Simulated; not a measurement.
**HfSiO₄ (I4₁/amd, No. 141; start COD 9000852): properties by level of theory**

| level (code) | equilibrium lattice constant a (Å) | c axis length (Å) |
|---|---|---|
| LDA | 6.523 | 5.922 |
| PBE | 6.646 | [?] |
| PBEsol | 6.583 | 5.966 |
| PBE-D3(BJ) | 6.607 | [?] |
| r²SCAN | 6.582 | 5.971 |
| r²SCAN+rVV10 | 6.565 | 5.966 |

**Question.** Fill in the missing entries.

**Answer.** 
- PBE, c axis length (Å): 6.014
- PBE-D3(BJ), c axis length (Å): 5.996

Caveats: the relaxation could not lower the start's symmetry, so the cell can be a saddle point above a distorted one (LDA, PBE, PBEsol, PBE-D3(BJ), r²SCAN, r²SCAN+rVV10). The program's density-functional and Hartree–Fock values are scalar-relativistic unless marked +SOC, with PAW data made under PBE.

The computed numbers hold no vibrational or temperature effects.
